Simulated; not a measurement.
A 95-atom cell of Si vacancy in fluorite-type CoSi2, charge 0, off equilibrium (a step of a relaxation). These are PBE, PAW (plane waves to 420 eV) values and carry that method's errors. 4×4×4 shifted k-points, no spin polarisation. The relaxation began from host sites. No random moves were made, so the site's symmetry is held.

```
95
Lattice="10.720 0.000 0.000 0.000 10.720 0.000 0.000 0.000 10.720" Properties=species:S:1:pos:R:3 pbc="T T T"
Co     0.000     0.000     0.000
Co     0.000     2.680     2.680
Co     2.680     0.000     2.680
Co     2.680     2.680     0.000
Si     1.340     1.340     4.020
Si     1.340     4.020     1.340
Si     1.340     4.020     4.020
Si     4.020     1.340     1.340
Si     4.020     1.340     4.020
Si     4.020     4.020     1.340
Si     4.020     4.020     4.020
Co     0.000     0.000     5.360
Co     0.000     2.680     8.040
Co     2.680     0.000     8.040
Co     2.680     2.680     5.360
Si     1.340     1.340     6.700
Si     1.340     1.340     9.380
Si     1.340     4.020     6.700
Si     1.340     4.020     9.380
Si     4.020     1.340     6.700
Si     4.020     1.340     9.380
Si     4.020     4.020     6.700
Si     4.020     4.020     9.380
Co     0.000     5.360     0.000
Co     0.000     8.040     2.680
Co     2.680     5.360     2.680
Co     2.680     8.040     0.000
Si     1.340     6.700     1.340
Si     1.340     6.700     4.020
Si     1.340     9.380     1.340
Si     1.340     9.380     4.020
Si     4.020     6.700     1.340
Si     4.020     6.700     4.020
Si     4.020     9.380     1.340
Si     4.020     9.380     4.020
Co     0.000     5.360     5.360
Co     0.000     8.040     8.040
Co     2.680     5.360     8.040
Co     2.680     8.040     5.360
Si     1.340     6.700     6.700
Si     1.340     6.700     9.380
Si     1.340     9.380     6.700
Si     1.340     9.380     9.380
Si     4.020     6.700     6.700
Si     4.020     6.700     9.380
Si     4.020     9.380     6.700
Si     4.020     9.380     9.380
Co     5.360     0.000     0.000
Co     5.360     2.680     2.680
Co     8.040     0.000     2.680
Co     8.040     2.680     0.000
Si     6.700     1.340     1.340
Si     6.700     1.340     4.020
Si     6.700     4.020     1.340
Si     6.700     4.020     4.020
Si     9.380     1.340     1.340
Si     9.380     1.340     4.020
Si     9.380     4.020     1.340
Si     9.380     4.020     4.020
Co     5.360     0.000     5.360
Co     5.360     2.680     8.040
Co     8.040     0.000     8.040
Co     8.040     2.680     5.360
Si     6.700     1.340     6.700
Si     6.700     1.340     9.380
Si     6.700     4.020     6.700
Si     6.700     4.020     9.380
Si     9.380     1.340     6.700
Si     9.380     1.340     9.380
Si     9.380     4.020     6.700
Si     9.380     4.020     9.380
Co     5.360     5.360     0.000
Co     5.360     8.040     2.680
Co     8.040     5.360     2.680
Co     8.040     8.040     0.000
Si     6.700     6.700     1.340
Si     6.700     6.700     4.020
Si     6.700     9.380     1.340
Si     6.700     9.380     4.020
Si     9.380     6.700     1.340
Si     9.380     6.700     4.020
Si     9.380     9.380     1.340
Si     9.380     9.380     4.020
Co     5.360     5.360     5.360
Co     5.360     8.040     8.040
Co     8.040     5.360     8.040
Co     8.040     8.040     5.360
Si     6.700     6.700     6.700
Si     6.700     6.700     9.380
Si     6.700     9.380     6.700
Si     6.700     9.380     9.380
Si     9.380     6.700     6.700
Si     9.380     6.700     9.380
Si     9.380     9.380     6.700
Si     9.380     9.380     9.380
```

**Question.** Which atoms (counted from 1) feel the largest forces, and how much energy is released by the end of this relaxation?

**Answer.** 
| atom | Fx | Fy | Fz | size (eV/Å) |
|---|---|---|---|---|
| Co1 | 0.25 | 0.25 | 0.25 | 0.43 |
| Co2 | 0.25 | -0.25 | -0.25 | 0.43 |
| Co3 | -0.25 | 0.25 | -0.25 | 0.43 |
| Co4 | -0.25 | -0.25 | 0.25 | 0.43 |
Relaxation lowers the energy by 0.20 eV.
